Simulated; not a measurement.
Tetragonal perovskite PbTiO₃, treated with LDA (PAW).

Numerical settings: plane-wave cutoff 520 eV, 6×6×6 k mesh, no spin polarisation, scalar-relativistic PAW data made under PBE.

Cell (relaxed at this level):

```xyz
5
Lattice="3.8545 0.0000 0.0000 0.0000 3.8545 0.0000 0.0000 0.0000 4.0549" Properties=species:S:1:pos:R:3 pbc="T T T"
Ti     1.9273     1.9273     2.1907
Pb     0.0000     0.0000     0.0255
O      1.9273     1.9273     0.4132
O      0.0000     1.9273     2.4848
O      1.9273     0.0000     2.4848
```

### Question
Estimate the Young modulus, Voigt–Reuss–Hill bulk modulus and Poisson ratio that the calculation returns.

### Answer

- Young modulus: 157 GPa
- Voigt–Reuss–Hill bulk modulus: 115 GPa
- Poisson ratio: 0.274

Elastic constants are with the ions relaxed.

Spin–orbit coupling is not included; it can shift volumes and moduli of such heavy elements.

The computed numbers hold no vibrational or temperature effects.

The program is an electronic-structure code.
